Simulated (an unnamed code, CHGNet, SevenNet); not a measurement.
How the lattice parameter c of InSe (P6₃/mmc, No. 194, 8 atoms in the cell; start mp-20485; a measured phase of this formula has another space group) moves with the method

No measured value is used here.

```csv
level (code),value (Å)
CHGNet 0.3.0,17.510
SevenNet-0,17.682
SevenNet-l3i5,19.583
LDA (unnamed code),16.457
PBE (unnamed code),18.522
PBEsol (unnamed code),17.004
PBE-D3(BJ) (unnamed code),16.761
PBE-D4 (unnamed code),16.723
r²SCAN (unnamed code),17.432
r²SCAN-D4 (unnamed code),17.059
r²SCAN+rVV10 (unnamed code),16.933
```

CHGNet 0.3.0, SevenNet-0, SevenNet-l3i5, LDA, PBE, PBEsol, PBE-D3(BJ), PBE-D4, r²SCAN, r²SCAN-D4, r²SCAN+rVV10: the relaxation could not lower the start's symmetry, so the cell can be a saddle point above a distorted one. InSe is layered, and c includes the weakly bound gaps between layers. SevenNet-l3i5 keeps the same layers and stacking as PBE but sets the layers further apart. The unnamed code's density-functional and Hartree–Fock values are scalar-relativistic unless marked +SOC, with PAW data made under PBE.

Machine-learned potentials (CHGNet 0.3.0, SevenNet-0, SevenNet-l3i5) are trained on DFT data: a solid inside that data is no test of them.

A start named mp-… is a Materials Project structure, which need not be a measured phase.

The unnamed code is a first-principles code.
